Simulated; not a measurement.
Base system: KMgF₃ in the cubic perovskite structure (space group Pm-3m, No. 221; a = 4.0543 Å). Axes: x, y, z lie along the cube axes.

Level of theory: PBE (PAW, without spin-orbit coupling).

Strains are applied to the cell and any free atomic positions relax; under biaxial strain the out-of-plane vector relaxes too.

One change was made to it. Results:

```tsv
quantity	base	after
pressure (mean of the normal stresses, compression positive)	0.00 GPa	0.92 GPa
volume per atom	13.33 Å³	13.15 Å³
energy relative to the base (free energy F)	0 meV/atom	+1.1 meV/atom
```

Name the change that was made.
A) biaxial strain −2.53 %, plane normal [110], relaxed out of plane
B) isotropic strain −1.62 %
C) biaxial strain −0.95 %, plane normal [111], relaxed out of plane

C, biaxial strain −0.95 %, plane normal [111], relaxed out of plane. For comparison, the energy relative to the base in the other runs: isotropic strain −1.62 % gives +6.9 meV/atom; biaxial strain −2.53 %, plane normal [110], relaxed out of plane gives +7.9 meV/atom.

Whether these cells are dynamically stable was not tested.
